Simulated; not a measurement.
## Au: response to strain

Base system: Au in the fcc (Cu type) structure (space group Fm-3m, No. 225; a = 4.083 Å; relaxed with 0.1 eV smearing). Axes: x, y, z lie along the cube axes.

Strains are applied to the cell and any free atomic positions relax; under biaxial strain the out-of-plane vector relaxes too.

Calculations: plane-wave PAW DFT at the PBEsol level (unnamed code 420 eV), scalar-relativistic without spin-orbit coupling.

Notes on the quantities. pressure: mean of the normal stresses.

| variant | pressure | shortest interatomic distance | space group |
|---|---|---|---|
| base | 0.0 GPa | 2.887 Å | Fm-3m (No. 225) |
| biaxial strain −2.58 %, plane normal [001] | 1.9 GPa | 2.813 Å | I4/mmm (No. 139) |
| biaxial strain −1.80 %, plane normal [001] | 1.2 GPa | 2.835 Å | I4/mmm (No. 139) |
| biaxial strain −3.86 %, plane normal [110] | 2.4 GPa | 2.776 Å | Immm (No. 71) |
| biaxial strain +1.97 %, plane normal [111] | [?] | [?] | R-3m (No. 166) |
| isotropic strain +2.52 % | -10.5 GPa | 2.960 Å | Fm-3m (No. 225) |
| isotropic strain +3.72 % | -13.9 GPa | 2.994 Å | Fm-3m (No. 225) |
| isotropic strain +3.89 % | -14.3 GPa | 2.999 Å | Fm-3m (No. 225) |
| uniaxial strain ε_yy = −0.59 % | 1.1 GPa | 2.879 Å | I4/mmm (No. 139) |
| tensor shear ε_yz = +0.98 % | 0.1 GPa | 2.859 Å | Immm (No. 71) |

**Question.** What belongs in the blanks?

**Answer.** 
- biaxial strain +1.97 %, plane normal [111], pressure: -1.8 GPa
- biaxial strain +1.97 %, plane normal [111], shortest interatomic distance: 2.856 Å

No symmetry-breaking start was tried, so stability is untested.
